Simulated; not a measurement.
## Thickness series in AlAs

The reference is AlAs in the wurtzite structure (space group P6_3mc, No. 186; a = 4.0414 Å, c = 6.6438 Å; a model cell, its experimental status unchecked). Axes: x lies along a and z along c of the hexagonal cell.

Free-standing slabs (4 atom(s) a layer) normal to the y axis with 15 Å of vacuum; in-plane cell held at bulk.

Level of theory: PBE, PAW, 420 eV (spin-orbit coupling left out).

Computed cases, in order: 1 layer; 2 layers; 3 layers; 4 layers.

Question: Between which two neighbouring cases does the gap turn between direct and indirect?

Answer: Between 1 layer (2.40 eV, direct at Γ) and 2 layers (1.63 eV, indirect, Γ → k = (-1/2, 0.200, 0) in the run's primitive reciprocal basis). The whole series: 1 layer: 2.40 eV, direct at Γ; 2 layers: 1.63 eV, indirect, Γ → k = (-1/2, 0.200, 0) in the run's primitive reciprocal basis; 3 layers: 1.57 eV, indirect, Γ → X–U (67 % along); 4 layers: 1.49 eV, indirect, Γ → X–U (67 % along).

Whether these cells are dynamically stable was not tested. This is not the structure that AlAs has at room temperature and ambient pressure. k-point labels follow each cell's own Brillouin zone.
